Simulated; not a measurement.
**A computed series for InP: response to strain**

Take InP in the zinc blende structure (space group F-43m, No. 216; a = 5.960 Å) as the base. Axes: x, y, z lie along the cube axes.

Strains are applied to the cell and any free atomic positions relax.

Level of theory: PBE, PAW, cutoff 420 eV, no SOC.

```csv
uniaxial strain ε_zz (%),band gap (eV)
0,0.44
0.5,0.41
1,0.37
1.5,0.34
2,?
2.5,0.27
3,0.23
```

**Question.** Fit E_g = E₀ + Dε (ε in %) to the rows shown and predict the withheld row.

**Answer.** Least squares on the printed values gives E₀ = 0.44 eV, D = -69.8 meV per % of strain (largest residual 0.00 eV); this predicts 0.30 eV, and the run gives 0.30 eV, in agreement.

Whether these cells are dynamically stable was not tested. A zero or small gap of InP under uniaxial strain ε_zz = +2.50 % and InP under uniaxial strain ε_zz = +3.00 % can be the functional's error rather than a property of the material.
